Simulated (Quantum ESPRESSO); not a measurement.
σyy against uniaxial strain in zinc-blende GaN (space group 216): C12 (Quantum ESPRESSO, PBE)

```
CELL_PARAMETERS angstrom
      0.00000     2.27616     2.27616
      2.24201     0.00000     2.27616
      2.24201     2.27616     0.00000
ATOMIC_POSITIONS crystal
  Ga 0.00000 0.00000 0.00000
  N  0.75000 0.75000 0.75000
```

Method: PBE, GBRV 1.5 ultrasoft (PBE) pseudopotentials (plane waves; Quantum ESPRESSO). Settings: ecutwfc = 65 Ry; ecutrho = 325 Ry; occupations = smearing; smearing = fd; degauss = 0.000734986 Ry; potentials = {Ga: ga_pbe_v1.4.uspp.F.UPF, N: n_pbe_v1.2.uspp.F.UPF}; K_POINTS = automatic 14 14 14 0 0 0; conv_thr = 1e-10 Ry. The cell above is the first row's. The rows stretch one cube axis (x) by the strain ε and hold the other two. Stress is positive in tension. In all rows fractional positions and the k mesh are held.

| ε (%) | σyy (GPa) |
|---|---|
| -1.5 | ? |
| -1.0 | -0.98 |
| -0.5 | -0.29 |
| 0.0 | 0.38 |
| 0.5 | 1.01 |
| 1.0 | 1.62 |
| 1.5 | 2.21 |
| 2.0 | 2.78 |

Task: Fit σyy against ε with a parabola, and predict the withheld value at ε = -1.5.

Result: Least squares gives σyy = 0.373 + 1.3010·ε - 0.0495·ε². Residuals (row less fit): -0.002, 0.000, 0.007, -0.001, -0.004, -0.003, 0.003; standard error 0.005 (degrees of freedom: 4). The slope at ε = 0, 1.3010 GPa per cent, gives C12 ≈ 100 × 1.3010 = 130 GPa, for the static lattice. At the withheld row, σyy = 0.373 + 1.3010 × (-1.5) - 0.0495 × (-1.5)² = -1.690 GPa. The calculation gives -1.70 GPa, 0.010 GPa below the prediction (0.2 % of the range of σyy in the table). The row lies outside the fitted rows, so this is an extrapolation. From the scatter of the fitted rows alone, a prediction at this place has a standard error of 0.009 GPa, so the miss is 1.1 times that.

Carrying the step between the two nearest rows on in a straight line would have given -1.67, off by 0.03; series whose last step already gives the withheld value aren't shown. The reference cell has the volume at which an earlier scan in this program and functional put its minimum by a fit. This is a metastable polymorph. The runs keep the symmetry of the cell, so they don't test it for distortions. The unstrained cell stands at a pressure of -0.38 GPa, and the constants belong to that pressure. By symmetry this strain leaves no force on the atoms; the largest in the rows is 0.000 eV/Å. Cutoffs and mesh are single choices, not tested for convergence of this quantity. Series with a scatter that would blur these digits, or in which a gap closes, are not shown. Strain series were run only where this level's volume lies within 10 % of a first guess from the measured size.
